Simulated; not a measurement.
Subject: the formation energy of TiS2 (CdI2 type, P-3m1) from the elements. Reaction: 2 S (Fddd) + Ti (hcp) → TiS2 (CdI2 type). The sign is products less reactants. The value is per atom of the solid.

TiS2 (CdI2 type, P-3m1), 3 atoms in the cell; metallic (partly filled levels) with PBE; spin state with PBE: run without spin. Conventional cell: a = b = 3.3589 Å, c = 5.5181 Å, α = β = 90.00°, γ = 120.00°.

The program with PAW potentials; structures come from PBE+D3(BJ) relaxations, nuclei static, no net charge. The program runs with its PAW set soft_1. Other levels take these structures. HSE06 runs on coarser k-point meshes, mended by the PBE difference between the two meshes. Some cells are metallic or hold partly filled levels, where a hybrid on a coarse mesh is less sure. The lattices are those relaxed with PBE+D3(BJ), so at other levels the solids can be strained, which adds to the spread. Larger cells are relaxed from a start prepared with the learned potential CHGNet, on a coarser mesh till forces fall under 0.03 eV/Å, which some starts already meet. A dispersion term (D3(BJ), or D4 for r2SCAN) was computed beside these levels and is taken off wherever the name lacks it. Space groups of crystals are read within 0.01 Å. The state moves with the level: TiS2 (CdI2 type) is free of partly filled levels with HSE06 but metallic or partly filled with PBE.

Measured enthalpy at 298 K, from tabulated formation enthalpies: -1.41 eV/atom (as tabulated in Zhang and co-workers, 2018, doi:10.1038/s41524-018-0065-z). It holds thermal and zero-point parts that the computed values lack, which would shift all levels alike, taken here as about 0.04 eV/atom at most.

Q: Which of the levels (PBE, LDA, PBEsol, RPBE, r2SCAN, HSE06) reproduces the measured value best, and by how much do the others miss?

A: 
| Method | computed (eV/atom) | computed less measured |
|---|---|---|
| LDA | -1.40 | 0.01 |
| PBEsol | -1.36 | 0.05 |
| HSE06 | -1.46 | -0.05 |
| r2SCAN | -1.48 | -0.07 |
| PBE | -1.30 | 0.11 |
| RPBE | -1.25 | 0.16 |

LDA comes closest as the numbers stand, but a common shift within 0.04 eV/atom could hand that to PBEsol or HSE06; RPBE misses by 0.16 eV/atom.
